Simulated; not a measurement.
The starting structures come from a database of crystals and need not be the phases stable at ambient conditions.

By PBEsol, the system below comes out a metal.

Here is the system:

```
CELL_PARAMETERS angstrom
      3.97279     0.00000     0.00000
      0.00000     4.97647     0.00000
      0.00000    -2.48824     4.18046
ATOMIC_POSITIONS crystal
  Co 0.25000 0.33495 0.16748
  Co 0.75000 0.66505 0.83252
  Co 0.75000 0.16747 0.83252
  Co 0.25000 0.83252 0.16748
  Co 0.25000 0.83252 0.66505
  Co 0.75000 0.16748 0.33495
  Si 0.25000 0.33333 0.66667
  Si 0.75000 0.66667 0.33333
```

Space group of this cell: Cmcm. The cell is strained (lengths along the current scaled by 0.97, ions clamped); by PBEsol its mean pressure is -5.6 GPa.

The current flows along the normal of the first two printed cell vectors. All values are for the non-magnetic state: spin polarization was left out, though so cobalt-rich a compound may well be ferromagnetic. No spin-orbit coupling; the conductance is a mean over 0.1 eV about the Fermi level.

Task: State the ballistic conductance per area according to PBEsol.

Result: 0.46 × 10¹⁵ S/m² for both spins.
